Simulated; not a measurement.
Functionals compared on F on the 1x1 (101) surface of tetragonal ZrO2 (a metastable polymorph) (cut with top plane O), one in a 2x1 cell, started at the site 'bridge O-O (span 4.1 Å)', in the program (plane waves, PAW). The structure was relaxed with PBE; the other rows are single points on it, each with its references at the same level. Cutoff 420 eV (500 eV for r2SCAN). The points keep PBE's geometry, so the relaxation of a polaron and the settling of charge on one site are left out.

Set-up: 37 atoms, 7.6 Å thick at the start under the adsorbate (thin: gaps and levels are the slab's own); mesh 3x3x1; 0.01 eV smearing; dipole correction on; 16 atoms held, the rest relaxed; no symmetry held; spin-polarised, ending with about 1.0 μB a cell; orders that need a larger cell were not tried, no spin-orbit, no U, no dispersion correction. At the end it is bonded to Zr. In PBE it is, or lies within 0.03 eV of, the lowest of the starts that converged. These notes are the PBE run's. RPBE: The program's check for a lower electronic state was not made. r2SCAN: The program's check for a lower electronic state was not made. Adsorption energies are against ½ F2(g). A negative adsorption energy means that the adsorbate is more stable on the surface than in its reference.

| functional | adsorption energy (eV) | magnetic moment of the cell (μB) | rough cost of the single point |
|---|---|---|---|
| PBE | -1.85 | 1.00 | – |
| RPBE | -1.75 | 1.00 | very roughly 7 core-minutes |
| r2SCAN | -2.13 | 1.00 | around 13 core-minutes (rough) |

The program is a first-principles code.
